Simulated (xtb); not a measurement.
xtb 6.7.1, GFN1-xTB: W(NMe)2(Br)(NMe2) (C[N]=[W]([Br])(=[N]C)[N](C)C), 21 atoms. The geometry is a generated start, not checked to be a minimum at this level.

```json
{
  "method": "GFN1-xTB",
  "--acc": "1 (default)",
  "--etemp (K)": "300 (default)",
  "detailed input (--input)": "none: ANC optimiser, Lindh (1995) Hessian, microcycle=20, maxdispl=1.0, hlow=0.01 (default)",
  "basis_functions": "72",
  "valence_electrons": "56"
}
```

```xyz
21

W     -0.7734    -0.4926    -0.0981
N      0.2580    -1.9522    -0.1518
C      1.0831    -3.0137    -0.5955
H      0.9969    -3.1463    -1.6851
H      2.1356    -2.8091    -0.3586
H      0.8066    -3.9578    -0.1071
N     -0.8315     0.4445    -1.6202
C     -0.7048     1.0208    -2.9065
H     -1.6119     1.5808    -3.1681
H      0.1415     1.7215    -2.9355
H     -0.5420     0.2530    -3.6776
Br    -3.0640    -1.1746     0.4372
N     -0.1073     0.6338     1.3804
C     -0.6314     1.9939     1.4515
C      1.0607     0.4871     2.2329
H     -0.8905     2.2499     2.4893
H      0.1120     2.7272     1.0991
H     -1.5429     2.0835     0.8388
H      1.8635     1.1744     1.9163
H      0.8109     0.7175     3.2793
H      1.4308    -0.5416     2.1794
```

Charge 0 and multiplicity 1 are set for this test and not shown to be the ground state.

The structure is relaxed from this start with --opt LEVEL for the levels crude, sloppy, loose, lax, normal, tight, vtight, extreme, once each. Up to the end of the extreme run atoms move by at most 0.63 Å along an axis.

**Question.** Choose the cheapest level whose final energy lies within 5 meV of that of extreme.

**Answer.** loose: 17 cycles against 39, ending 2.3 meV above.

```
level    cycles  energy above the extreme run (meV)  gradient norm (eV/Å)
-------  ------  ----------------------------------  --------------------
crude         6                                  30                  0.12
sloppy       11                                  12                  0.17
loose        17                                 2.3                  0.12
lax          19                                 1.3                  0.11
normal       27                                0.12                 0.040
tight        27                                0.12                 0.040
vtight       32                          under 0.01                0.0048
extreme      39                                   —                0.0013
```
